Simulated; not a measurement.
Band offset of SrTiO3/PbTiO3 (001) on KTaO3 by the potential line-up, from a (001) superlattice of 5 unit cells of SrTiO3 and 5 of PbTiO3 (both in the cubic perovskite type), in-plane lattice that of KTaO3; the cell holds Sr5O30Ti10Pb5 (PbTiO3 held in this type, which need not be the stable form; untilted and non-polar, as the cell's symmetry holds it, where a distortion can lie lower). Offsets are the edge of PbTiO3 less that of SrTiO3.

Levels used, each named beside its values: PBE (plane waves to 420 eV, PAW); HSE06 (plane waves to 420 eV, PAW). Geometries and values that name no level are of the first. Spin–orbit coupling is left out; the runs are not spin-polarised; with elements this heavy it can move edges by tenths of an eV. Its k-point mesh 6×6×1, Fermi–Dirac width 0.01 eV. HSE06 ran on meshes of its own (5×5×5); its edges and gaps are taken over the mesh and over extra points off it, mostly where PBE has its edges.

```csv
quantity (eV),SrTiO3,PbTiO3
valence edge over the bulk's mean potential (HSE06),4.539,4.205
conduction edge over the same (HSE06),7.699,6.875
```

In the superlattice the mean electrostatic potential energy in PbTiO3 lies +0.895 eV against that in SrTiO3 (PBE).

Task: Work out the offsets and the type of alignment.

Result: Valence: 4.205 − (4.539) + (+0.895) = +0.56 eV. Conduction: 6.875 − (7.699) + (+0.895) = +0.07 eV. By these values the junction is type II (staggered), but the conduction offset is too small to settle the type: spin–orbit coupling, left out here, or a line-up by HSE06 instead of PBE could turn its sign and make it type I. That the valence edge is higher in PbTiO3 is the firmer result.
